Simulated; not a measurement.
Here is the system:

```xyz
2
Lattice="0.0306 2.7577 2.7577 2.7577 0.0306 2.7577 2.7577 2.7577 0.0306" Properties=species:S:1:pos:R:3 pbc="T T T"
Al    -0.0045    -0.0045    -0.0045
P      4.1640     4.1640     4.1640
```

Computed with PBEsol with spin-orbit coupling, rigid bands (plane waves, PAW). Condition of this run: uniaxial stress along [111] of -2 GPa (compression positive) (the target of the relaxation). Geometry: cell and atoms relaxed with PBEsol, then loaded as said.

### Question
Predict the electron conductivity mass at 300 K from the diagonal element σxx (n e² τ/σxx, x along a cubic axis). Is it lighter or heavier along [111] than across it?

### Answer
0.34 mₑ from σxx, and the same from σyy and σzz. The off-diagonal elements of σ are positive, so electrons are lighter along [111] than across it.

### Question
Predict the hole conductivity mass at 300 K in the same way. Is it lighter or heavier along [111] than across it?

### Answer
0.62 mₑ from σxx, and the same from σyy and σzz. The off-diagonal elements of σ are negative and large, so holes are much heavier along [111] than across it.

### Question
And the band gap?

### Answer
1.39 eV at this level; semilocal functionals usually fall short of the measured gap.

Rigid bands, one relaxation time for all states, no polarons.
